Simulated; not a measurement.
Results of r²SCAN (PAW) for KNbO3 (model structure, started from the tetragonal perovskite type, P4mm, No. 99, 5 atoms in the cell; like a known high-temperature phase).

Run with plane-wave cutoff 560 eV, 8×8×8 k mesh, Fermi–Dirac smearing 0.01 eV, no spin polarisation, scalar-relativistic PAW data made under PBE.

Cell (relaxed at this level):

```xyz
5
Lattice="3.9751 0.0000 0.0000 0.0000 3.9751 0.0000 0.0000 0.0000 4.1100" Properties=species:S:1:pos:R:3 pbc="T T T"
Nb     1.9875     1.9875     1.8608
K      0.0000     0.0000    -0.2653
O      1.9875     1.9875     3.7042
O      1.9875     0.0000     1.6780
O      0.0000     1.9875     1.6780
```

Q: What does this level give for the band gap and bulk modulus?

A: 
- band gap: 2.01 eV (on the SCF k mesh)
- bulk modulus: 117 GPa

Note: the bulk modulus is −V dP/dV from two relaxed cells at ±2 % in volume; held by symmetry at 0 K, a high-temperature phase can be a saddle point.

Spin–orbit coupling is not included.

The computed numbers hold no vibrational or temperature effects.

Computing time: about 4 core-minutes (a rough figure).

A model structure was made by putting elements into a prototype or built by hand; here it ended with the formula and space group of a phase in our tables.
